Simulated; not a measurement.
Reference: AlN (P6_3mc), PBE with spin-orbit coupling, rigid bands (plane waves, PAW); axes and stresses refer to this cell.

```xyz
4
Lattice="3.1138 0.0000 0.0000 -1.5569 2.6966 0.0000 0.0000 0.0000 4.9837" Properties=species:S:1:pos:R:3 pbc="T T T"
Al     0.0000     1.7977    -0.0174
Al     1.5569     0.8989     2.4745
N      0.0000     1.7977     1.8863
N      1.5569     0.8989     4.3781
```

The hole mass along z is 0.42 mₑ. The Seebeck coefficient, p-type 1e19 cm⁻³ is 375 μV/K and the electron conductivity mass is 0.31 mₑ.

```tsv
Change	hole mass along z	Seebeck coefficient, p-type 1e19 cm⁻³	electron conductivity mass
biaxial stress in the c plane of -13.5 GPa (compression positive)	0.33 mₑ	331 μV/K	0.29 mₑ
biaxial stress in the c plane of -4.5 GPa (compression positive)	0.37 mₑ	359 μV/K	0.30 mₑ
biaxial stress in the c plane of 4.5 GPa (compression positive)	0.63 mₑ	[?]	0.31 mₑ
biaxial stress in the c plane of 9 GPa (compression positive)	[?]	521 μV/K	0.32 mₑ
uniaxial stress along a of -9 GPa (compression positive)	0.38 mₑ	361 μV/K	[?]
```

What belongs in the gaps?


- biaxial stress in the c plane of 4.5 GPa (compression positive), Seebeck coefficient, p-type 1e19 cm⁻³: 430 μV/K
- biaxial stress in the c plane of 9 GPa (compression positive), hole mass along z: 3.1 mₑ
- uniaxial stress along a of -9 GPa (compression positive), electron conductivity mass: 0.30 mₑ

Masses are for dilute carriers at 300 K, harmonic means over directions unless an axis is named. Seebeck coefficients are for the stated density at 300 K, with one relaxation time for all states and whether or not that doping can be reached. Stresses and pressures are the targets of the relaxation.  The structure type is held under load, also where the real crystal would transform.
